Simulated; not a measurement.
Start from Cu in the fcc (Cu type) structure (space group Fm-3m, No. 225; a = 3.6299 Å; relaxed with 0.1 eV smearing). Axes: x, y, z lie along the cube axes.

Computed with PBE, PAW, 420 eV (spin-orbit coupling left out).

Strains are applied to the cell and any free atomic positions relax.

One change was made to it. Results:

```json
[
 {"quantity": "energy relative to the base (free energy F)", "base": "0 meV/atom", "after": "+4.7 meV/atom"},
 {"quantity": "shortest interatomic distance", "base": "2.567 Å", "after": "2.515 Å"}
]
```

Problem. Name the change that was made.
(A) tensor shear ε_xy = +0.86 %
(B) tensor shear ε_xy = +1.43 %
(C) tensor shear ε_xy = +1.71 %
(D) tensor shear ε_xy = +1.14 %
(E) tensor shear ε_xy = +2.00 %

Solution. E, tensor shear ε_xy = +2.00 %. For comparison, the energy relative to the base in the other runs: tensor shear ε_xy = +1.14 % gives +1.5 meV/atom; tensor shear ε_xy = +1.43 % gives +2.4 meV/atom; tensor shear ε_xy = +1.71 % gives +3.4 meV/atom; tensor shear ε_xy = +0.86 % gives +0.9 meV/atom.

Stability against distortions was not tested. All final runs are without spin polarisation.
